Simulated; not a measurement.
Consider Al$_{2}$Pt (space group Fm-3m, No. 225; relaxed with 0.1 eV smearing).

```yaml
crystal:
  lattice:
    - [0.00000, 2.97326, 2.97326]
    - [2.97326, 0.00000, 2.97326]
    - [2.97326, 2.97326, 0.00000]
  atoms:
    - { symbol: Al, position: [0.25000, 0.25000, 0.25000] }
    - { symbol: Al, position: [0.75000, 0.75000, 0.75000] }
    - { symbol: Pt, position: [0.00000, 0.00000, 0.00000] }
```

Cartesian axes are those of the cell as printed.

Level of theory: PBE (plane waves to 420 eV, PAW, no spin-orbit coupling).

Modification: a pure shear with ε_xy = ε_yx = 0.0114; the atoms relax in the strained cell.

### Question
Predict the stress tensor and what it implies for the stiffness.

### Answer
Stress of the strained cell less that of the base (GPa, compression positive):
```
    0.0    -1.0     0.0
   -1.0     0.0     0.0
    0.0     0.0     0.1
```

Then −Δσ/γ with γ = 2ε = 0.0228 gives relaxed-ion elastic constants: C66 ≈ 46 GPa.

Stability against distortions was not tested. All final runs are without spin polarisation.

The program is an electronic-structure code.
